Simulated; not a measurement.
Take Pt in the fcc (Cu type) structure (space group Fm-3m, No. 225; a = 3.972 Å; relaxed with 0.1 eV smearing) as the base. Axes: x, y, z lie along the cube axes.

Structures relaxed with PBE, no spin-orbit coupling, earlier PAW set.

Base:

Simulated powder pattern, Mo Kα, λ = 0.71073 Å (kinematic, ideal powder, no thermal factors, no anomalous dispersion; the 14 strongest lines at most, above 2 %, up to 2θ = 40°):

```tsv
2θ (°)	I/Imax (%)	hkl
17.83	100	(111)
20.62	51	(200)
29.32	38	(220)
34.52	46	(311)
36.11	13	(222)
```

Modification: compressive biaxial strain of 2.48 % in the plane normal to [111], as in epitaxy on a mismatched substrate; the out-of-plane cell vector and the atoms relax.

Question: Where do the lines fall after the change?

Answer: 
Simulated powder pattern, Mo Kα, λ = 0.71073 Å (kinematic, ideal powder, no thermal factors, no anomalous dispersion; the 14 strongest lines at most, above 2 %, up to 2θ = 40°):

```
2θ (°)  I/Imax (%)       hkl
------  ----------  --------
17.30           38     (111)
18.18          100  (1 1 -1)
20.77           70     (200)
29.00           27     (220)
30.08           25  (2 0 -2)
33.96           17     (311)
34.91           31  (3 1 -1)
35.02          5.1     (222)
35.37           15  (1 1 -3)
36.84           13  (2 2 -2)
```

The indices refer to the base's conventional cell; one index is shown for lines that coincide. The space group is now R-3m (No. 166).

Whether these cells are dynamically stable was not tested. All final runs are without spin polarisation.
